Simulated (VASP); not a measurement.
**CaF2: energy against strain**

CaF2 (fluorite, Fm-3m, 13.323 Å³/atom and stress up to 0.11 GPa in the relaxed cell, cube axes along x, y and z) under a strain ε along a cube axis (axis z), the other axes held. PBEsol in VASP (plane waves, PAW), 600 eV, 10×10×10 Γ-centred mesh, Gaussian smearing 0.05 eV; ions are relaxed, or left where forces stay under 0.02 eV/Å, within the symmetry of each cell.

Here s stands for strain and y for E less E0.

| strain (%) | E less E0 (meV/atom) |
|---|---|
| -1.50 | 2.00 |
| -1.00 | 0.98 |
| -0.50 | 0.31 |
| 0.00 | 0.00 |
| 0.50 | 0.05 |
| 1.00 | 0.43 |
| 1.50 | 1.12 |
| 3.00 | ? |

The 7 complete rows are fitted with a parabola, y against s. Least squares gives y = 0.007 - 0.2857·s + 0.6914·s². Residuals (row less fit): 0.009, -0.004, -0.013, -0.007, 0.013, 0.017, -0.014; standard error 0.016 (degrees of freedom: 4). Twice the quadratic coefficient over the volume, 2 × 0.6914 meV × 10⁴ × 0.1602 / 13.323 Å³, is the elastic constant C11 = 166 ± 2 GPa (± standard error of the fit, which holds the terms cut off). The linear term is mostly numerical: the computed stress at zero strain is a slight tension, which would give a smaller slope of the opposite sign. Energies and stresses disagree in this way because the plane-wave basis changes with the cell at a fixed cutoff (Pulay stress). This tilt makes most of the table's asymmetry between compression and stretch and is in the withheld row too, but the fit absorbs it, so it hardly affects C11 or the miss of a prediction.

### Question
Predict the withheld y at s = 3.00 from the fit, and compare with the calculation.

### Answer
y = 0.007 - 0.2857 × 3.0 + 0.6914 × 3.0² = 5.373 meV/atom. The calculation gives 5.16 meV/atom, 0.213 meV/atom below the prediction (4.1 % of the range of y in the table). The row lies outside the fitted rows, so this is an extrapolation. From the scatter of the fitted rows alone, a prediction at this place has a standard error of 0.060 meV/atom, so the miss is 3.6 times that.

A polynomial of degree 3 through the 12 other runs of the series gives 5.15 there, so most of the miss is curvature that the fit leaves out. Rows are the converged runs of the series near zero and its far end, less any whose ions stayed unrelaxed beside relaxed ones; series whose fitted rows scatter by over a few per cent of the range, as at a crossing or softening among them, aren't shown in this form. Most that stay on the fit to the last digits aren't either.
